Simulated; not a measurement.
The parent structure is SnTe in the rock salt structure (space group Fm-3m, No. 225).

```xyz
2
Lattice="0.0000 3.2046 3.2046 3.2046 0.0000 3.2046 3.2046 3.2046 0.0000" Properties=species:S:1:pos:R:3 pbc="T T T"
Sn     0.0000     0.0000     0.0000
Te     3.2046     3.2046     3.2046
```

Cartesian axes are those of the cell as printed.

The values are results of PBE, PAW, 420 eV (no SOC), not measurements.

Strains are applied to the cell and any free atomic positions relax; under biaxial strain the out-of-plane vector relaxes too.

One change was made to it. Results:

The band gap goes from 0.05 eV to zero; the pressure (mean of the normal stresses, compression positive) goes from zero to 0.2 GPa; the energy hardly moves; the shortest interatomic distance drops by 0.009 bohr, from 6.056 bohr to 6.047 bohr.

Task: Which of these changes matches the shifts?
A) biaxial strain −0.42 %, plane normal [111], relaxed out of plane
B) biaxial strain −2.08 %, plane normal [111], relaxed out of plane
C) biaxial strain −1.25 %, plane normal [111], relaxed out of plane

Result: A, biaxial strain −0.42 %, plane normal [111], relaxed out of plane. For comparison, the energy relative to the base in the other runs: biaxial strain −1.25 %, plane normal [111], relaxed out of plane gives +2.1 meV/atom; biaxial strain −2.08 %, plane normal [111], relaxed out of plane gives +5.8 meV/atom.

With Te present, leaving out spin-orbit coupling can change the band edges. Stability against distortions was not tested. All final runs are without spin polarisation. A zero or small gap of SnTe can be the functional's error rather than a property of the material.
